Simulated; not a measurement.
## NbCo2 in the cubic Laves (MgCu2 type) structure (space group Fd-3m, No. 227; non-magnetic)

```cif
data_Co4Nb2
_chemical_formula_sum 'Nb2 Co4'
_space_group_name_H-M_alt 'P 1'
_space_group_IT_number 1
_cell_length_a 4.69952
_cell_length_b 4.69952
_cell_length_c 4.69952
_cell_angle_alpha 60.000
_cell_angle_beta 60.000
_cell_angle_gamma 60.000
loop_
_space_group_symop_operation_xyz
  'x, y, z'
loop_
_atom_site_label
_atom_site_type_symbol
_atom_site_fract_x
_atom_site_fract_y
_atom_site_fract_z
_atom_site_occupancy
Nb1 Nb 0.50000 0.50000 0.50000 1
Nb2 Nb 0.75000 0.75000 0.75000 1
Co1 Co 0.12500 0.12500 0.12500 1
Co2 Co 0.62500 0.12500 0.12500 1
Co3 Co 0.12500 0.12500 0.62500 1
Co4 Co 0.12500 0.62500 0.12500 1
```

The values are results of PBEsol (plane waves to 420 eV, PAW, without spin-orbit coupling), not measurements. k-mesh 12×12×12 (Γ-centred); smearing 0.05 eV (Fermi–Dirac).

```json
{
  "volume_per_atom": "12.23 Å³",
  "density": "9.54 g/cm³",
  "band_gap": "zero",
  "total_energy": "-4894.011 eV/atom (σ→0; compares only within this code and set-up)"
}
```

No phonon test of stability was made. Seeded moments were not kept for the base. The final runs are not spin-polarised.

The program is a first-principles code.
